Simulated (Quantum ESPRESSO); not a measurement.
# Short convergence ladders for CsPbCl3 (P4mm, 5 atoms in the cell)

```xyz
5
Lattice="5.6380 0.0000 0.0000 0.0000 5.6380 0.0000 0.0000 0.0000 5.6380" Properties=species:S:1:pos:R:3 pbc="T T T"
Cs     0.0000     0.0000     0.0500
Pb     2.8190     2.8190     2.8190
Cl     2.8190     0.0000     2.8190
Cl     0.0000     2.8190     2.8190
Cl     2.8190     2.8190     0.0000
```

Base method: PBE, GBRV 1.5 ultrasoft (PBE) pseudopotentials (plane waves; Quantum ESPRESSO 7.5).

Base settings: ecutwfc = 40 Ry; ecutrho = 200 Ry; occupations = smearing; smearing = fermi-dirac; degauss = 0.0036749 Ry; potentials = {Cs: cs_pbe_v1.uspp.F.UPF, Pb: pb_pbe_v1.uspp.F.UPF, Cl: cl_pbe_v1.4.uspp.F.UPF}; K_POINTS = automatic 2 2 2 0 0 0; conv_thr = 1e-10 Ry; mixing_beta = 0.3.

The count of work is k-points × plane waves × bands × iterations; it is no time. 

**Shifted k-point meshes**

Only quantities that move along the ladder and can be compared are tabulated.

```tsv
K_POINTS	free energy less the last step's (meV/atom)	pressure (GPa)	largest difference of a force vector from the last step's (eV/Å)	count of work / last
automatic 1 1 1 1 1 1	1391.31	11.88	0.012	0.0055
automatic 2 2 2 1 1 1	-92.92	0.26	0.001	0.0050
automatic 3 3 3 1 1 1	18.97	1.48	0.000	0.033
automatic 5 5 5 1 1 1	1.10	1.22	0.000	0.092
automatic 7 7 7 1 1 1	0.09	1.19	0.000	0.20
automatic 9 9 9 1 1 1	0.01	1.19	0.000	0.38
automatic 12 12 12 1 1 1	0.00	1.19	0.000	0.64
automatic 13 13 13 1 1 1	0.00	1.19	0.000	1.0
```

Coarsest K_POINTS that holds the free energy within 5 meV/atom of the last step, with all finer ones: automatic 5 5 5 1 1 1, at 0.092 of the last step's count of work; the step before is off by 19 meV/atom.

Coarsest K_POINTS that holds the forces within 0.005 eV/Å of the last step, with all finer ones: automatic 2 2 2 1 1 1, at 0.0050 of the last step's count of work; the step before is off by 0.012 eV/Å.

Coarsest K_POINTS that holds the pressure within 0.2 GPa of the last step, with all finer ones: automatic 5 5 5 1 1 1, at 0.092 of the last step's count of work; the step before is off by 0.29 GPa.

**The width of Fermi-Dirac smearing**

The mesh stays at the base's, so the ladder's end is converged at best in this setting alone.

Only quantities that move along the ladder and can be compared are tabulated; the gap is left out on so coarse a mesh.

| degauss | free energy less the last step's (meV/atom) | pressure (GPa) |
|---|---|---|
| 0.073499 Ry | -259.61 | 3.28 |
| 0.036749 Ry | -22.52 | 2.30 |
| 0.0147 Ry | -0.28 | 2.42 |
| 0.0073499 Ry | 0.00 | 2.43 |
| 0.00147 Ry | 0.00 | 2.43 |

Widest degauss that holds the pressure within 0.05 GPa of the last step, with all finer ones: 0.0147 Ry; the step before is off by 0.13 GPa.

Widest degauss that holds the free energy within 0.5 meV/atom of the last step, with all finer ones: 0.0147 Ry; the step before is off by 23 meV/atom.

**The SCF threshold**

The mesh stays at the base's, so the ladder's end is converged at best in this setting alone.

Only quantities that move along the ladder and can be compared are tabulated; the gap is left out on so coarse a mesh.

```tsv
conv_thr	free energy less the last step's (meV/atom)	pressure (GPa)	largest difference of a force vector from the last step's (eV/Å)	count of work / last
0.0073 Ry	1.34	2.72	0.017	0.19
0.00073 Ry	0.32	2.07	0.006	0.25
7.3e-05 Ry	0.04	2.43	0.002	0.31
7.3e-06 Ry	0.00	2.45	0.000	0.44
7.3e-07 Ry	0.00	2.43	0.000	0.50
7.3e-09 Ry	0.00	2.43	0.000	0.62
1e-10 Ry	0.00	2.43	0.000	0.75
7.3e-12 Ry	0.00	2.43	0.000	0.81
7.3e-14 Ry	0.00	2.43	0.000	1.0
```

Coarsest conv_thr that holds the pressure within 0.2 GPa of the last step, with all finer ones: 7.3e-05 Ry, at 0.31 of the last step's count of work; the step before is off by 0.36 GPa.

Coarsest conv_thr that holds the forces within 0.005 eV/Å of the last step, with all finer ones: 7.3e-05 Ry, at 0.31 of the last step's count of work; the step before is off by 0.006 eV/Å.

Coarsest conv_thr that holds the free energy within 0.5 meV/atom of the last step, with all finer ones: 0.00073 Ry, at 0.25 of the last step's count of work; the step before is off by 1.3 meV/atom.

On the base run: the starting cell has typed, rounded lattice constants, without a prior relaxation at this level. Its lattice was rescaled by up to half a per cent. One atom was moved a little off its site on purpose.
